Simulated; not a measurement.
VBiO4, pressure series

The reference is VBiO4 (space group I4_1/a, No. 88).

```xyz
12
Lattice="-2.5831 2.5831 5.8897 2.5831 -2.5831 5.8897 2.5831 2.5831 -5.8897" Properties=species:S:1:pos:R:3 pbc="T T T"
Bi     0.0000     2.5831     2.9449
Bi     0.0000     0.0000     0.0000
V      2.5831     0.0000     2.9449
V      0.0000     0.0000     5.8897
O      3.2979    -1.2871     3.8647
O      1.8684     1.2871     3.8647
O      1.2871     0.7147     6.8095
O      1.2960     1.8684     0.9198
O     -0.7147     1.2871     4.9699
O      3.2979     1.2960    -0.9198
O      1.2960    -0.7147     2.0250
O      3.8703     0.7147     2.0250
```

Cell and atoms are relaxed at each pressure.

The values are results of PBE, without spin-orbit coupling, not measurements.

| variant | smallest direct gap | lattice parameter a | c/a ratio |
|---|---|---|---|
| base | 2.28 eV | 5.166 Å | 2.280 |
| pressure −2 GPa | 2.31 eV | 5.189 Å | 2.289 |
| pressure −1 GPa | ? | ? | ? |
| pressure 0.9 GPa | 2.26 eV | 5.156 Å | 2.277 |
| pressure 2.1 GPa | 2.25 eV | 5.143 Å | 2.273 |
| pressure 4.5 GPa | 2.21 eV | 5.119 Å | 2.266 |
| pressure 9 GPa | 2.13 eV | 5.077 Å | 2.256 |

Problem. What belongs in the blanks?

Solution. 
- pressure −1 GPa, smallest direct gap: 2.29 eV
- pressure −1 GPa, lattice parameter a: 5.177 Å
- pressure −1 GPa, c/a ratio: 2.284

Spin-orbit coupling, missing from the scalar runs, can matter with Bi. Load acts through the strain it causes; cell and atoms are relaxed under it. No phonon test of stability was made. Competing high-pressure phases were not computed. Seeded moments were not kept for the base. The final runs are not spin-polarised.
